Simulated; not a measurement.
A periodic model of amorphous Ti$_{20}$Al$_{18}$C$_{12}$:

```
Al9Ti10C6
1.0
    9.13432    -0.03153    -0.03219
   -0.03153     9.06359    -0.04395
   -0.03219    -0.04395     8.56390
Ti Al C
20 18 12
Direct
  0.42071   0.75618   0.58293
  0.30355   0.76610   0.24904
  0.18916   0.20900   0.32524
  0.01826   0.67572   0.35946
  0.98454   0.41995   0.18443
  0.57148   0.01056   0.82196
  0.75666   0.85803   0.48895
  0.07308   0.35524   0.64648
  0.33252   0.18057   0.63458
  0.34560   0.58610   0.84135
  0.15286   0.21210   0.93261
  0.06471   0.96290   0.14613
  0.14093   0.93293   0.48497
  0.90922   0.13503   0.36724
  0.66915   0.70347   0.77127
  0.81747   0.48599   0.52015
  0.89928   0.09179   0.70473
  0.25088   0.91702   0.83781
  0.57672   0.60450   0.31294
  0.26527   0.49696   0.46005
  0.38298   0.06295   0.10824
  0.92385   0.84953   0.88378
  0.30450   0.46446   0.13787
  0.10785   0.67577   0.03782
  0.52473   0.46677   0.60531
  0.52556   0.78383   0.04924
  0.81433   0.76819   0.16115
  0.65662   0.03068   0.20761
  0.85091   0.16285   0.01771
  0.44260   0.99722   0.41073
  0.71450   0.33541   0.25162
  0.91888   0.53055   0.86471
  0.10183   0.68307   0.67241
  0.45798   0.30269   0.34199
  0.73159   0.32487   0.78154
  0.65545   0.50640   0.01717
  0.65523   0.17039   0.53295
  0.44885   0.31701   0.89722
  0.25578   0.98598   0.27860
  0.03799   0.43428   0.42054
  0.64309   0.65607   0.53804
  0.37200   0.11488   0.88213
  0.46467   0.80199   0.82078
  0.03154   0.19426   0.15006
  0.12880   0.09553   0.70037
  0.31949   0.39613   0.70690
  0.93887   0.89782   0.34504
  0.21573   0.71659   0.46871
  0.76957   0.90671   0.73162
  0.08939   0.14859   0.54462
```

Level of theory: PBE, scalar-relativistic without spin-orbit coupling (plane waves to 420 eV, PAW). Neutral PBE cell, which sets pressure and energy: sampling: a 2×2×2 Γ-centred mesh; Fermi-Dirac width 0.1 eV; no spin polarisation.

Preparation: random packing, a CHGNet melt and quench, and a DFT relaxation. The hot cell started wider than the set density and was brought back towards it in steps. It is the lowest in DFT energy of 2 quenches. It is a model cell: composition and starting density were chosen by hand, and all elements were melted together. No dispersion term was used. Its density started from a set value of 3.76 and ended at 3.72 g/cm³. The simulated quench (nominally 380 K/ps over its main leg) is rapid and tends to freeze in more defects than a deposited or slowly cooled glass has. A cell of this size samples the disorder only roughly. Volume and shape were free in the relaxation.

**Question.** Is there a gap between the highest filled and lowest empty levels, and how far apart or overlapping are they?

**Answer.** 
Residual pressure of the relaxed cell on a 2×2×2 Γ-centred mesh: 0.09 GPa, which is zero to within the change of mesh
Largest force and stress component on that mesh (the relaxation ran on one k-point at (1/4, 1/4, 1/4)): 0.23 eV/Å and 0.3 GPa
Gap on a 2×2×2 Γ-centred mesh (PBE): none; the highest filled and lowest empty bands overlap by about 0.05 eV, so the cell is metallic
